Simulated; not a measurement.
Start from YN in the rock salt structure (space group Fm-3m, No. 225).

```
YN
1.0
    0.00000     2.44784     2.44784
    2.44784     0.00000     2.44784
    2.44784     2.44784     0.00000
Y N
1 1
Direct
  0.00000   0.00000   0.00000
  0.50000   0.50000   0.50000
```

Cartesian axes are those of the cell as printed.

Level of theory: r2SCAN (PAW; 500 eV plane waves; no spin-orbit coupling).

Perturbation: every lattice vector is shortened by 2.00 %, atoms relaxed at fixed cell.

**Question.** Predict the stress tensor and what it implies for the stiffness.

**Answer.** Stress of the strained cell less that of the base (GPa, compression positive):
```
  11.66    0.00    0.00
   0.00   11.66    0.00
   0.00    0.00   11.66
```

Then B = −ΔP/(ΔV/V₀) with ΔV/V₀ = -0.0588 gives secant stiffness values (nonlinear terms included at this strain): B ≈ 198 GPa.

As a check, the harmonic strain energy −½ V₀ Δσ:ε is 32 meV/atom; the computed energy rise is 30 meV/atom.

No phonon test of stability was made.
